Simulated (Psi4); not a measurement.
Psi4 1.11, MP2/cc-pvtz, freeze_core True: C=C[Si@H]1C(C)=C[C@@H]1F, 17 atoms. The geometry is a generated start, not checked to be a minimum at this level.

task: energy
method: mp2
basis: cc-pvtz
freeze_core: true
scf_type: df (default)
guess: auto, which took SAD (default)
diis_max_vecs: 10 (default)
scf_initial_accelerator: adiis (default)
e_convergence: 1e-08 (default)
d_convergence: 1e-08 (default)
basis functions: 370

On 4 threads. Build: conda-forge: OpenMP (LLVM), MKL, Libint2. Single runs; times are not shown.

Values of memory tried: 8 GB, 4 GB, 2 GB, 1 GB, 0.5 GB, 0.3 GB.

**Question.** Which of these memory settings still run, and by which path?

**Answer.** It runs down to 0.3 GB, the lowest tried, with the same result. At 8 GB: SCF: fitted integrals in core. From 0.5 GB down: SCF: fitted integrals on disk.

```csv
memory,path,peak memory
8 GB,SCF: fitted integrals in core,1.7 GiB
4 GB,SCF: fitted integrals in core,1.7 GiB
2 GB,SCF: fitted integrals in core,1.6 GiB
1 GB,SCF: fitted integrals in core,1.4 GiB
0.5 GB,SCF: fitted integrals on disk,0.94 GiB
0.3 GB,SCF: fitted integrals on disk,0.76 GiB
```

Peak memory is the kernel's count for the largest process, libraries included and scratch files not. The peak passes the setting at 1 GB, 0.5 GB, 0.3 GB: it is no hard cap.
